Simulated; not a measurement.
Ga_Zn (zinc-blende ZnS host)

All values below come from PBE, PAW (plane waves to 420 eV). The supercell holds 64 host sites (2×2×2 repeats of a cell of 8 atoms), with a 2×2×2 shifted k-point sampling for the final energies. Site at the start: the Zn site. Finite-size correction: monopole term and site-potential alignment. Dielectric constants: PBE linear response of the host. Host gap at this level: 2.01 eV. These values are not converged in cell size to better than tenths of an eV. Levels are measured in PBE's own, too narrow, gap. Spin–orbit coupling is left out. Each state is the lowest found from its start.

Formation energies E_f are given with the Fermi level at the valence-band maximum. Chemical conditions: S-rich (Δμ(Zn) = -1.65 eV, Δμ(Ga) = -1.69 eV, bounded by Ga2S3 (Cc); only phases computed here count, gases as isolated molecules at 0 K). Reference phases: Ga: alpha gallium, Zn: hcp Zn, S: isolated S8 molecule.

Charges with a result: +1, 0, −1. Others weren't obtained, and one of them could lie lower, also by skipping a charge.

| charge | moment (μB) | largest move off a lattice site (Å) | image correction with alignment (eV) | E_f, S-rich (eV) |
|---|---|---|---|---|
| +1 | not spin-polarised | 0.05 | 0.21 | -0.64 |
| 0* | 1.0 | 0.12 | – | – |
| −1* | not spin-polarised | 0.32 | – | – |

* At this level the carrier isn't localised at the defect: at charge 0 electrons occupy the conduction band; at charge −1 electrons occupy the conduction band. Such a state is shallow or no state of the defect, and this cell gives it no level.

Only one start was run for each charge, so a more strongly distorted state could lie lower.
